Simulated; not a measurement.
**Parameter sweep on the (110) slab of HfO2 (cut from a parent of space group no. 225; 24 atoms in the cell)**

```xyz
24
Lattice="4.9818 0.0000 0.0000 0.0000 7.0454 0.0000 0.0000 0.0000 17.3374" Properties=species:S:1:pos:R:3 pbc="T T T"
Hf     0.0000     5.6615     7.7791
Hf     2.4909     3.9001     6.0000
Hf     2.4909     0.3774     6.0000
Hf     0.0000     2.1388     7.7791
Hf     0.0000     2.1388    11.3374
Hf     2.4909     0.3774     9.5582
Hf     2.4909     3.9001     9.5582
Hf     0.0000     5.6615    11.3374
O      1.2455     5.6615     6.0000
O      1.2455     0.3774     7.7791
O      3.7364     0.3774     7.7791
O      3.7364     5.6615     6.0000
O      3.7364     3.9001     7.7791
O      3.7364     2.1388     6.0000
O      1.2455     2.1388     6.0000
O      1.2455     3.9001     7.7791
O      1.2455     2.1388     9.5582
O      1.2455     3.9001    11.3374
O      3.7364     3.9001    11.3374
O      3.7364     2.1388     9.5582
O      3.7364     0.3774    11.3374
O      3.7364     5.6615     9.5582
O      1.2455     5.6615     9.5582
O      1.2455     0.3774    11.3374
```

Base run A: PBE, PAW files, self-consistent single point.

Its settings: kpoints.mp_grid.grid = 3 2 1; hamiltonian.xc = pbe; hamiltonian.pseudopotentials = {kind: paw} (the program's default PAW files); scf.occupations.method = methfessel_paxton; scf.occupations.width = 0.05 eV; efield.axis = 3; efield.dipole_correction = true.

The starting cell comes from a database of computed structures (which also holds hypothetical and non-ambient phases and stackings), without a prior relaxation at this level. The slab is cut from that crystal, and its faces are unrelaxed. Its lattice was rescaled in the plane by a random factor within 2.5 % of one. Spin-orbit coupling is off. Spin polarisation is off, though cut faces can carry moments; a gap of a slab can lie between surface states. In the base run, forces exceed 1 eV/Å.

ΔF is the free energy per atom less that of run A. 

```csv
run,change,ΔF (meV/atom),largest force (eV/Å),gap on the mesh (eV)
A,base,0.00,3.676,1.548
B,vacuum of 8 angstrom (first run: 12 Å); efield.axis: 3 → default; efield.dipole_correction: true → default,-0.13,3.674,1.387
C,vacuum of 12 angstrom (first run: 12 Å); efield.axis: 3 → default; efield.dipole_correction: true → default,0.00,3.676,1.548
D,vacuum of 18 angstrom (first run: 12 Å); efield.axis: 3 → default; efield.dipole_correction: true → default,-0.01,3.676,1.564
E,efield.axis: 3 → default; efield.dipole_correction: true → default,0.00,3.676,1.548
```

Run B against A: The free energy hardly moves (within 1 meV/atom), the largest force moves little (3.676 to 3.674 eV/Å) and the gap on the mesh goes from 1.548 to 1.387 eV.

Run D against A: The free energy hardly moves (within 1 meV/atom), the largest force stays at 3.676 eV/Å and the gap on the mesh goes from 1.548 to 1.564 eV.

Keys are those of the program.
